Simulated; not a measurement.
The parent structure is BeS in the zinc blende structure (space group F-43m, No. 216; a = 4.8380 Å). Axes: x, y, z lie along the cube axes.

Modification: the cell is compressed by 3.27 % along z with no lateral relaxation; the atoms relax in the strained cell.

Levels (PAW): PBEsol (420 eV, no spin-orbit coupling); r2SCAN (500 eV, no spin-orbit coupling); HSE06 (420 eV, no spin-orbit coupling).

One geometry, relaxed with PBEsol, under each level:

```json
[
 {"level": "PBEsol", "band gap": "2.54 eV", "lowest conduction level above the VBM at special points": "M 2.54 eV; X 2.81 eV; S₀ 3.73 eV; S 3.73 eV", "electron mass": "0.74 mₑ along k, 0.29 mₑ across (at M)", "hole mass": "0.34 mₑ along z, 0.50 mₑ across (at Γ)", "pressure": "3.42 GPa"},
 {"level": "r2SCAN", "band gap": "3.17 eV", "lowest conduction level above the VBM at special points": "M 3.17 eV; X 3.45 eV; S₀ 4.35 eV; S 4.35 eV", "electron mass": "0.73 mₑ along k, 0.29 mₑ across (at M)", "hole mass": "0.35 mₑ along z, 0.51 mₑ across (at Γ)", "pressure": "5.59 GPa"},
 {"level": "HSE06", "band gap": "3.66 eV", "lowest conduction level above the VBM at special points": "M 3.66 eV; X 3.94 eV; S₀ 4.89 eV; Γ 6.71 eV", "electron mass": "–", "hole mass": "–", "pressure": "–"}
]
```

Single points use the geometry relaxed with PBEsol. Their cutoffs differ, which shifts pressures a little. The hybrid gap comes from the SCF mesh plus the semilocal run's edge points and a few special points and is an upper bound. Masses are band curvatures over ±0.01 Å⁻¹ around the edge. Along k means along the line from Γ to the band edge. No phonon test of stability was made. k-point labels follow each cell's own Brillouin zone.
